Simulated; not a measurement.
AlB2-type AlB2 was calculated with rVV10 (PAW).

Settings: plane-wave cutoff 520 eV, 24×24×18 k mesh (along the axes of the cell as run), Fermi–Dirac smearing 0.05 eV, scalar-relativistic PAW data made under PBE.

Cell (relaxed at this level):

Space group P6/mmm (No. 191); a = 3.0053 Å, b = 3.0053 Å, c = 3.2951 Å, α = 90.00°, β = 90.00°, γ = 120.00°

| atom | site | symmetry | x | y | z |
|---|---|---|---|---|---|
| Al | 1a | 6/mmm | 0.0000 | 0.0000 | 0.0000 |
| B | 2d | -6m2 | 0.3333 | 0.6667 | 0.5000 |

Question: Predict the bulk modulus and pressure derivative B′ of the bulk modulus.

Answer: 
bulk modulus: 172 GPa
pressure derivative B′ of the bulk modulus: 4.1

The run finds no gap.

Measured, for comparison: bulk modulus 170 ± 1 GPa (300 K, no zero-point or thermal correction, Al-deficient sample, Al0.89B2; as tabulated in Loa et al. (2002), arXiv:cond-mat/0206051). Computed (rounded) less measured: bulk modulus +1 %. A static lattice is as a rule a little smaller and stiffer than an uncorrected measurement, which narrows the difference in the bulk modulus and would widen misses of the other sign.

Note: the bulk modulus comes from volumes at which shape and atoms were relaxed.

The program is a first-principles code.
